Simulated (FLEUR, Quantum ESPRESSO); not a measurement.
# Code comparison for EuPtO3 (Pm-3m, 5 atoms in the cell)

Self-consistent single point.

```
EuPtO3
1.0
    4.04350     0.00000     0.00000
    0.00000     4.04350     0.00000
    0.00000     0.00000     4.04350
Eu Pt O
1 1 3
Cartesian
  2.02175   2.02175   2.02175
  0.00000   0.00000   0.00000
  0.00000   0.00000   2.02175
  2.02175   0.00000   0.00000
  0.00000   2.02175   0.00000
```
Moments meant for the start (each program seeds them in its own way; μB, in the order of the atoms Eu Pt O O O): 7.0 0.0 0.0 0.0 0.0.

All programs got the same cell, k-point mesh and kind of occupations, and the same starting moments (in FLEUR's words: jspins = 2; fermiSmearingEnergy = 0.00734986 Htr; mesh (inpgen div1-3) = 8 8 8); potentials, basis and cutoffs are each program's usual ones.

```
code                                                                        model  size of the net moment (μB/atom)           cutoff
----------------  ---------------------------------------------------------------  --------------------------------  ---------------
FLEUR             PBEsol, all-electron FLAPW (FLEUR), scalar-relativistic valence                              1.29  Kmax 4.6 1/bohr
Quantum ESPRESSO             PBEsol, SSSP 1.1.2 efficiency (PBE) pseudopotentials                              1.29            55 Ry
```

The spread over the programs that give each value: none in the size of the net moment at the digits shown.

The starting cell comes from a database of computed structures (which also holds hypothetical and non-ambient phases and stackings), without a prior relaxation at this level. Its lattice was rescaled by a random factor within 2.5 % of one. On FLEUR's run: Spin-orbit coupling is off. With one magnetic atom in the cell only a parallel order is possible. With U or open f shells several self-consistent states can exist. The f electrons are in the valence without U or exact exchange, which can misplace them near the Fermi level. Spin-orbit terms, which matter for f shells, are left out. Values depend on the basis (sphere radii, cutoffs, local orbitals), which need not be converged.

**Question.** The net moments agree here. What could still make the programs differ in other values, and what cannot be compared?

**Answer.** Differences can come from the potentials, where these differ, and from what each basis and cutoff leave unconverged. The zero of total energies and Fermi levels follows the potentials and each program's conventions, so they are not compared here. FLEUR treats all electrons, but the usual bases taken here (sphere radii, linearisation, local orbitals, empty states) were not tested for convergence, so the values are no reference for the others. Site moments depend on each program's spheres or projections; the total moment of the cell does not.

Left out of this page: unnamed code (with a known weakness of the program).
